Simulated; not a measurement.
The reference is Be in the hcp (Mg type) structure (space group P6_3/mmc, No. 194; a = 2.264 Å, c = 3.564 Å).

The other end (x = 1) is Li in the hcp (Mg type) structure (space group P6_3/mmc, No. 194; a model cell): 21.00 Å³/atom, gap zero; this end may not be an ambient phase.

The values are results of r2SCAN, spin-orbit coupling left out, not measurements.

Before the change:

```
Property                        Result
-----------------------------  -------
Shortest interatomic distance  2.210 Å
```

Now apply this change: a fraction x = 0.375 of the Be sites is given to Li, ordered in a cell of 8 atoms (starting symmetry P3m1) and fully relaxed.

Tabulated Pauling electronegativity and covalent radius: Be 1.57, 0.96 Å; Li 0.98, 1.28 Å.

Starting cell:

```yaml
crystal:
  lattice:
    - [-1.32955, -2.30285, 0.00000]
    - [-1.32955, 2.30285, 0.00000]
    - [0.00000, 0.00000, -16.74551]
  atoms:
    - { symbol: Be, position: [0.66667, 0.33333, 0.81250] }
    - { symbol: Li, position: [0.66667, 0.33333, 0.56250] }
    - { symbol: Li, position: [0.66667, 0.33333, 0.31250] }
    - { symbol: Be, position: [0.66667, 0.33333, 0.06250] }
    - { symbol: Be, position: [0.33333, 0.66667, 0.93750] }
    - { symbol: Be, position: [0.33333, 0.66667, 0.68750] }
    - { symbol: Be, position: [0.33333, 0.66667, 0.43750] }
    - { symbol: Li, position: [0.33333, 0.66667, 0.18750] }
```

Problem. What does the calculation give for the shortest interatomic distance after the change?

Solution. The shortest interatomic distance grows by 0.036 Å, from 2.210 Å to 2.246 Å.

Problem. How does this affect the mixing energy?

Solution. The mixing energy amounts to +0.21 eV/atom (to 0.01 eV only: unlike meshes or grids).

Problem. How does this affect the deviation of the volume from the linear?

Solution. The deviation of the volume from the linear (Vegard-type) interpolation is -20.9 %.

These are small ordered cells, not random alloys; other orderings at the same x differ. Whether these cells are dynamically stable was not tested. This is not the structure that Li has at room temperature and ambient pressure.
